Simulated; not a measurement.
Start from ZnInGaO$_{4}$ (space group R3m, No. 160; a = 3.3148 Å, c = 25.7511 Å (hexagonal axes)). This is an ordered model with Ga and Zn in separate layers; in the real crystal they share one site at random.

Levels (PAW): PBEsol (420 eV, no spin-orbit coupling); r2SCAN (500 eV, spin-orbit coupling left out); HSE06 (420 eV, no spin-orbit coupling).

One geometry, relaxed with PBEsol, under each level:

```tsv
level	band gap	lowest conduction level above the VBM at special points	pressure
PBEsol	1.17 eV	Γ 1.17 eV; T 2.59 eV; L 5.19 eV; F 5.31 eV	0.01 GPa
r2SCAN	1.74 eV	Γ 1.74 eV; T 3.08 eV; L 5.88 eV; F 6.00 eV	-0.41 GPa
HSE06	…	…	–
```

### Question
Give the withheld HSE06 results.

### Answer

- HSE06, band gap: 2.98 eV
- HSE06, lowest conduction level above the VBM at special points: Γ 2.98 eV; T 4.28 eV; L 7.19 eV

Single points use the geometry relaxed with PBEsol. Their cutoffs differ, which shifts pressures a little. Stability against distortions was not tested.
